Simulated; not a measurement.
Start of a relaxation of (CaSe)6/(PbSe)6 rock salt (001) superlattice on PbSe:

```xyz
24
Lattice="4.3973 0.0000 0.0000 0.0000 4.3973 0.0000 0.0000 0.0000 36.0115" Properties=species:S:1:pos:R:3 pbc="T T T"
Ca     0.0000     0.0000     0.0000
Se     2.1987     2.1987     0.0000
Ca     2.1987     2.1987     2.8946
Se     0.0000     0.0000     2.8946
Ca     0.0000     0.0000     5.7893
Se     2.1987     2.1987     5.7893
Ca     2.1987     2.1987     8.6839
Se     0.0000     0.0000     8.6839
Ca     0.0000     0.0000    11.5785
Se     2.1987     2.1987    11.5785
Ca     2.1987     2.1987    14.4732
Se     0.0000     0.0000    14.4732
Pb     0.0000     0.0000    17.4741
Se     2.1987     2.1987    17.4741
Pb     2.1987     2.1987    20.5814
Se     0.0000     0.0000    20.5814
Pb     0.0000     0.0000    23.6887
Se     2.1987     2.1987    23.6887
Pb     2.1987     2.1987    26.7960
Se     0.0000     0.0000    26.7960
Pb     0.0000     0.0000    29.9032
Se     2.1987     2.1987    29.9032
Pb     2.1987     2.1987    33.0105
Se     0.0000     0.0000    33.0105
```

All values below come from PBE (plane waves to 420 eV, PAW). Spin–orbit coupling is left out. Its k-point mesh 7×7×1, Fermi–Dirac width 0.01 eV.

Held fixed: cell quantities a, b, angles; free forces relaxed under 0.02 eV/Å.

Task: What does it relax into, and how much energy is released?

Result: The energy falls by 0.045 eV, and the end has space group P4/nmm, which the start had and the run cannot lower.

```xyz
24
Lattice="4.3973 0.0000 0.0000 0.0000 4.3973 0.0000 0.0000 0.0000 36.3288" Properties=species:S:1:pos:R:3 pbc="T T T"
Ca     0.0000     0.0000    -0.0551
Se     2.1987     2.1987    -0.0279
Ca     2.1987     2.1987     2.9085
Se     0.0000     0.0000     2.8944
Ca     0.0000     0.0000     5.8298
Se     2.1987     2.1987     5.8367
Ca     2.1987     2.1987     8.7709
Se     0.0000     0.0000     8.7640
Ca     0.0000     0.0000    11.6922
Se     2.1987     2.1987    11.7063
Ca     2.1987     2.1987    14.6557
Se     0.0000     0.0000    14.6285
Pb     0.0000     0.0000    17.6796
Se     2.1987     2.1987    17.6286
Pb     2.1987     2.1987    20.8123
Se     0.0000     0.0000    20.8181
Pb     0.0000     0.0000    23.9015
Se     2.1987     2.1987    23.8943
Pb     2.1987     2.1987    27.0280
Se     0.0000     0.0000    27.0352
Pb     0.0000     0.0000    30.1171
Se     2.1987     2.1987    30.1113
Pb     2.1987     2.1987    33.2499
Se     0.0000     0.0000    33.3009
```
